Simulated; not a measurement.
Data:

```yaml
crystal:
  lattice:
    - [4.02263, 0.00000, 0.00000]
    - [-2.01132, 3.48370, 0.00000]
    - [0.00000, 0.00000, 6.58122]
  atoms:
    - { symbol: Ge, position: [0.66667, 0.33333, 0.06234] }
    - { symbol: Ge, position: [0.33333, 0.66667, 0.93766] }
    - { symbol: Ge, position: [0.33333, 0.66667, 0.56234] }
    - { symbol: Ge, position: [0.66667, 0.33333, 0.43766] }
```

These are PBEsol, rigid bands (plane waves, PAW, scalar-relativistic) values and carry that method's errors. Condition of this run: biaxial stress xx = yy = -1 GPa (compression positive) (the target of the relaxation). Cell: cell and atoms relaxed with PBEsol, then loaded as said.

Is this a good metal at this level?

No. No gap is resolved, and few carriers conduct, as in a semimetal or a zero-gap semiconductor. On an 18 × 18 × 8 k-mesh, N(E_F) is roughly 0.1 states/eV a cell at 300 K and the Drude plasma energy along the best axis is roughly 1 eV, several times under that of a simple or noble metal. Both values hang on the mesh: with only every second k-point, the Fermi surface is lost and the bands look gapped.

Semilocal functionals such as PBEsol make gaps too small, and they close that of hexagonal germanium, which is really a narrow-gap semiconductor when unstrained. Spin-orbit coupling is left out; it can open or close a small gap.
